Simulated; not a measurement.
Ba2H3I (P-3m1, No. 164, 6 atoms in the cell; start mp-1018651), treated with G0W0@PBEsol (unnamed code hard PAW, contour deformation, complete-basis limit).

Numerical settings: largest k mesh 9×9×4 (not extrapolated in the mesh).

Cell (relaxed with PBEsol):

```cif
data_H3Ba2I
_chemical_formula_sum 'Ba2 H3 I1'
_space_group_name_H-M_alt 'P-3m1'
_space_group_IT_number 164
_space_group_name_Hall '-P 3 2"'
_cell_length_a 4.42998
_cell_length_b 4.42998
_cell_length_c 7.92308
_cell_angle_alpha 90.000
_cell_angle_beta 90.000
_cell_angle_gamma 120.000
loop_
_atom_site_label
_atom_site_type_symbol
_atom_site_symmetry_multiplicity
_atom_site_Wyckoff_symbol
_atom_site_fract_x
_atom_site_fract_y
_atom_site_fract_z
_atom_site_occupancy
Ba1 Ba 2 d 0.33333 0.66667 0.31450 1
H1 H 2 d 0.66667 0.33333 0.35660 1
H2 H 1 b 0.00000 0.00000 0.50000 1
I1 I 1 a 0.00000 0.00000 0.00000 1
```

Task: What does this level give for the band gap?

Result: 
band gap: 3.63 eV

Note: the gap holds a correction of +0.20 eV to the complete basis; the gap is lowered by 0.04 eV for band edges off the mesh, as the parent functional finds them.

Spin–orbit coupling is not included; with these elements it can move the gap by several tenths of an eV or more.

Computing time: very roughly 5 core-hours.

A start named mp-… is a Materials Project structure, which need not be a measured phase.
